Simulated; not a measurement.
# Lattice thermal conductivity of CuCl in the zinc blende structure

Method: the phonon Boltzmann equation with three-phonon and isotope scattering; PBEsol; third-order constants from a 54-atom supercell out to 4.8 Å, harmonic mesh 6×6×6, k mesh 6×6×6, scattering mesh 17×17×17. Dynamical quadrupoles are not included in the interpolation of the phonons between the solved wave vectors. Unless called populations, κ holds the coherence term between modes besides the Boltzmann populations.

```
T (K)  κ (W/m/K)  κ, relaxation time  coherences (mean)
-----  ---------  ------------------  -----------------
100          9.9                 9.4              0.078
150          5.5                 5.3              0.091
200          3.9                 3.8               0.10
250          3.1                 3.0               0.11
300          2.6                 2.5               0.12
400          1.9                 1.9               0.13
500          1.6                 1.5               0.14
```

```json
{
 "highest_phonon_frequency": "8.0 THz",
 "exponent n of κ ∝ T⁻ⁿ above 300 K": "0.95"
}
```

The result is for a perfect infinite crystal and omits four-phonon processes.

No phase change or melting is allowed for: the numbers belong to this structure as given.

The PAW data sets were generated under PBE and serve the other functionals too.
